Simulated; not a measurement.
## A computed series for In2Co3S2: pressure series

The reference is In2Co3S2 (space group R-3m, No. 166; non-magnetic).

```
CELL_PARAMETERS angstrom
      2.61853     1.51181     4.46162
     -2.61853     1.51181     4.46162
      0.00000    -3.02362     4.46162
ATOMIC_POSITIONS crystal
  In 0.50000 0.50000 0.50000
  In 0.00000 0.00000 0.00000
  Co 0.00000 0.00000 0.50000
  Co 0.50000 0.00000 0.00000
  Co 0.00000 0.50000 0.00000
  S  0.72139 0.72139 0.72139
  S  0.27861 0.27861 0.27861
```

Cell and atoms are relaxed at each pressure.

Calculations: unnamed code, PBEsol, PAW, cutoff 420 eV, without spin-orbit coupling.

Notes on the quantities. enthalpy: H = E + PV relative to the base's energy.

```json
[
 {"variant": "base", "lattice parameter a": "5.237 Å", "c/a ratio": "2.556", "enthalpy": "–"},
 {"variant": "pressure −2 GPa", "lattice parameter a": "5.266 Å", "c/a ratio": "2.563", "enthalpy": "-0.19 eV/atom"},
 {"variant": "pressure −1 GPa", "lattice parameter a": "5.251 Å", "c/a ratio": "2.559", "enthalpy": "-0.09 eV/atom"},
 {"variant": "pressure 0.3 GPa", "lattice parameter a": "5.233 Å", "c/a ratio": "2.555", "enthalpy": "+0.03 eV/atom"},
 {"variant": "pressure 0.7 GPa", "lattice parameter a": "5.228 Å", "c/a ratio": "2.554", "enthalpy": "+0.07 eV/atom"},
 {"variant": "pressure 1.5 GPa", "lattice parameter a": "5.217 Å", "c/a ratio": "2.551", "enthalpy": "+0.14 eV/atom"},
 {"variant": "pressure 3 GPa", "lattice parameter a": "5.198 Å", "c/a ratio": "2.548", "enthalpy": "+0.28 eV/atom"},
 {"variant": "pressure 5 GPa", "lattice parameter a": "5.174 Å", "c/a ratio": "2.544", "enthalpy": "+0.46 eV/atom"},
 {"variant": "pressure 7.5 GPa", "lattice parameter a": "5.147 Å", "c/a ratio": "2.540", "enthalpy": "+0.69 eV/atom"},
 {"variant": "pressure 10 GPa", "lattice parameter a": "5.122 Å", "c/a ratio": "2.537", "enthalpy": "+0.91 eV/atom"}
]
```

Load acts through the strain it causes; cell and atoms are relaxed under it. Whether these cells are dynamically stable was not tested. Competing high-pressure phases were not computed. Starting moments died away, wholly or in part, for the base; another magnetic solution may exist. All final runs are without spin polarisation. An odd electron count without spin: In2Co3S2.
